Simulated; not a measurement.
Base system: V in the bcc (W type) structure (space group Im-3m, No. 229; a = 2.999 Å; relaxed with 0.1 eV smearing). Axes: x, y, z lie along the cube axes.

Method: DFT with PBE, PAW potentials and a 420 eV plane-wave cutoff, no SOC, earlier PAW set.

A first run, uniaxial strain ε_xx = +1.31 %, gives secant values C11 ≈ 260 GPa and C12 ≈ 130 GPa from its stress. A second run applies uniaxial stress, 3 GPa compression along x.

Q: What does linear elasticity predict for Young's modulus in the second run, and what does the run give?

A: Linear elasticity: (C11 − C12)(C11 + 2 C12)/(C11 + C12) = 170 GPa. The run gives 170 GPa; any difference comes from nonlinear terms at these strains and numerical noise.

Beyond what the load breaks, stability against distortions was not tested. The final runs are not spin-polarised.
